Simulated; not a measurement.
A computed series for Re: response to strain

Start from Re in the hcp (Mg type) structure (space group P6_3/mmc, No. 194; a = 2.751 Å, c = 4.441 Å). Axes: x lies along a and z along c of the hexagonal cell.

Strains are applied to the cell and any free atomic positions relax; under biaxial strain the out-of-plane vector relaxes too; under stress the whole cell relaxes.

Levels (PAW): PBEsol (420 eV, spin-orbit coupling left out); r2SCAN (500 eV, no spin-orbit coupling).

Pressures by level, all at the geometries relaxed with PBEsol:

```json
[
 {"case": "base", "PBEsol": "0.0 GPa", "r2SCAN": "3.9 GPa"},
 {"case": "biaxial strain +0.26 %, plane normal [001], relaxed out of plane", "PBEsol": "-1.3 GPa", "r2SCAN": "(withheld)"},
 {"case": "biaxial strain +0.65 %, plane normal [001], relaxed out of plane", "PBEsol": "-3.2 GPa", "r2SCAN": "(withheld)"},
 {"case": "isotropic strain +3.79 %", "PBEsol": "-34.0 GPa", "r2SCAN": "-31.5 GPa"},
 {"case": "uniaxial stress, 8 GPa compression along x", "PBEsol": "2.7 GPa", "r2SCAN": "(withheld)"},
 {"case": "uniaxial stress, 1 GPa compression along x", "PBEsol": "0.3 GPa", "r2SCAN": "4.3 GPa"}
]
```

Question: What belongs in the blanks?

Answer: 
- biaxial strain +0.26 %, plane normal [001], relaxed out of plane, r2SCAN: 2.6 GPa
- biaxial strain +0.65 %, plane normal [001], relaxed out of plane, r2SCAN: 0.6 GPa
- uniaxial stress, 8 GPa compression along x, r2SCAN: 6.7 GPa

Single points use the geometry relaxed with PBEsol. Their cutoffs differ, which shifts pressures a little. Without a gap, meshes like the base's 19×19×11 leave anisotropic stresses uncertain by several tenths of a GPa, and small strain energies with them. Beyond what the load breaks, stability against distortions was not tested. All final runs are without spin polarisation.
